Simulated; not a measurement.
Ca interstitial in wurtzite AlN (start: void with 3N nearest; 96-site cell, 2×2×2 shifted sampling). These are PBE, PAW (plane waves to 420 eV) values and carry that method's errors. Total energies of the localised charge states, counted from that of charge +2, and their image corrections (point charge with alignment); the host's valence-band maximum lies at 6.942 eV on the cells' energy zero and its gap is 4.03 eV.

| charge | moment (μB) | E − E(first) (eV) | correction (eV) |
|---|---|---|---|
| +2 | not spin-polarised | 0.000 | 1.379 |
| +1 | 1.0 | 10.205 | 0.495 |
| 0 | not spin-polarised | 21.272 | 0.000 |

Q: Derive the transition levels above the valence-band maximum and say which of them are thermodynamic.

A: A level is the Fermi energy at which two charges have equal formation energy: ε(q/q′) = [E(q′) + corr(q′) − E(q) − corr(q)] / (q − q′) − E_VBM.
ε(+2/+1) = [(10.205 + 0.495) − (0.000 + 1.379)] / 1 − 6.942 = 2.38 eV
ε(+1/0) = [(21.272 + 0.000) − (10.205 + 0.495)] / 1 − 6.942 = 3.63 eV
Thermodynamic levels at least 0.1 eV inside the gap: (+2/+1) at 2.38 eV; (+1/0) at 3.63 eV. Corrections reach 1.38 eV, so the outer levels may be off by several tenths of an eV. Charges with a result: +2, +1, 0. Others weren't obtained, and one of them could lie lower, also by skipping a charge. The geometries come from one start. Flagged in the runs: a host whose relaxation on this sampling wasn't shown to rest, a strain field that reaches the edge of the cell.
